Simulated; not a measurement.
A 64-atom cell of Sc on the Ti site in rock-salt TiC, charge 0, off equilibrium (a step of a relaxation). All values below come from PBE, PAW (plane waves to 420 eV). 4×4×4 shifted k-points, no spin polarisation. The relaxation began from host sites. No random moves were made, so the site's symmetry is held.

```
64
Lattice="8.666 0.000 0.000 0.000 8.666 0.000 0.000 0.000 8.666" Properties=species:S:1:pos:R:3 pbc="T T T"
Sc     0.000     0.000     0.000
Ti     0.000     2.170     2.170
Ti     2.170     0.000     2.170
Ti     2.170     2.170     0.000
C      0.000     0.000     2.210
C      0.000     2.210     0.000
C      2.210     0.000     0.000
C      2.168     2.168     2.168
Ti     0.000     0.000     4.333
Ti     0.000     2.170     6.497
Ti     2.170     0.000     6.497
Ti     2.166     2.166     4.333
C      0.000     0.000     6.456
C      0.000     2.167     4.333
C      2.167     0.000     4.333
C      2.168     2.168     6.498
Ti     0.000     4.333     0.000
Ti     0.000     6.497     2.170
Ti     2.166     4.333     2.166
Ti     2.170     6.497     0.000
C      0.000     4.333     2.167
C      0.000     6.456     0.000
C      2.167     4.333     0.000
C      2.168     6.498     2.168
Ti     0.000     4.333     4.333
Ti     0.000     6.497     6.497
Ti     2.166     4.333     6.500
Ti     2.166     6.500     4.333
C      0.000     4.333     6.499
C      0.000     6.499     4.333
C      2.167     4.333     4.333
C      2.168     6.498     6.498
Ti     4.333     0.000     0.000
Ti     4.333     2.166     2.166
Ti     6.497     0.000     2.170
Ti     6.497     2.170     0.000
C      4.333     0.000     2.167
C      4.333     2.167     0.000
C      6.456     0.000     0.000
C      6.498     2.168     2.168
Ti     4.333     0.000     4.333
Ti     4.333     2.166     6.500
Ti     6.497     0.000     6.497
Ti     6.500     2.166     4.333
C      4.333     0.000     6.499
C      4.333     2.167     4.333
C      6.499     0.000     4.333
C      6.498     2.168     6.498
Ti     4.333     4.333     0.000
Ti     4.333     6.500     2.166
Ti     6.500     4.333     2.166
Ti     6.497     6.497     0.000
C      4.333     4.333     2.167
C      4.333     6.499     0.000
C      6.499     4.333     0.000
C      6.498     6.498     2.168
Ti     4.333     4.333     4.333
Ti     4.333     6.500     6.500
Ti     6.500     4.333     6.500
Ti     6.500     6.500     4.333
C      4.333     4.333     6.499
C      4.333     6.499     4.333
C      6.499     4.333     4.333
C      6.498     6.498     6.498
```

Question: Which atoms (counted from 1) feel the largest forces, and how much energy is released by the end of this relaxation?

Answer: 
| atom | Fx | Fy | Fz | size (eV/Å) |
|---|---|---|---|---|
| C6 | 0.00 | 0.17 | 0.00 | 0.17 |
| C7 | 0.17 | 0.00 | 0.00 | 0.17 |
| C5 | 0.00 | 0.00 | 0.17 | 0.17 |
| C13 | 0.00 | 0.00 | -0.17 | 0.17 |
| C22 | 0.00 | -0.17 | 0.00 | 0.17 |
| C39 | -0.17 | 0.00 | 0.00 | 0.17 |
Relaxation lowers the energy by 0.009 eV.
